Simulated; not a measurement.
**A computed series for CoSi: response to strain**

The parent structure is CoSi (space group P2_13, No. 198; a = 4.431 Å; non-magnetic). Axes: x, y, z lie along the cube axes.

Strains are applied to the cell and any free atomic positions relax; under biaxial strain the out-of-plane vector relaxes too; under stress the whole cell relaxes.

Computed with PBE (PAW; 420 eV plane waves; without spin-orbit coupling).

Candidates:
(a) biaxial strain −2.13 %, plane normal [110], relaxed out of plane
(b) uniaxial strain ε_xx = +5.17 %
(c) uniaxial stress, 5 GPa compression along x
(d) isotropic strain +0.56 %
(e) strain tensor (xx, yy, zz, yz, xz, xy) = (−0.03, +0.72, +2.07, −0.18, −0.51, +0.33) %

Notes on the quantities. energy relative to the base: free energy F.

Q: Order them by energy relative to the base, highest first.

A: (b) uniaxial strain ε_xx = +5.17 % (+27 meV/atom), (a) biaxial strain −2.13 %, plane normal [110], relaxed out of plane (+13 meV/atom), (e) strain tensor (xx, yy, zz, yz, xz, xy) = (−0.03, +0.72, +2.07, −0.18, −0.51, +0.33) % (+7.5 meV/atom), (c) uniaxial stress, 5 GPa compression along x (+2.7 meV/atom), (d) isotropic strain +0.56 % (+2.1 meV/atom)

Stability under load was not tested beyond the relaxation. Starting moments died away, wholly or in part, for the base; another magnetic solution may exist. The final runs are not spin-polarised.
